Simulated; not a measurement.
Bader charge (e) of the atoms of the slab's upper half, from the top down, for a constructed model of the (100) surface of fcc Ir, a layer of Al in place of the second plane (bottom of the slab: a bare face, its two planes held).

Calculation: PBE (plane waves to 420 eV, PAW).

Model: 6-atom slab, 9.4 Å thick at the start (thin: gaps and levels are the slab's own), 14x14x1 mesh, Fermi-Dirac 0.1 eV, dipole correction, 2 atoms held, the rest relaxed; held to the start's symmetry, so lower structures may exist; no spin, no spin-orbit, no U. It is one candidate, not shown to be the stable structure of the face.

```
atom  depth (Å)  Bader charge (e)
----  ---------  ----------------
Ir6        0.00             -1.20
Al5        1.70              2.15
Ir4        3.56             -0.97
```
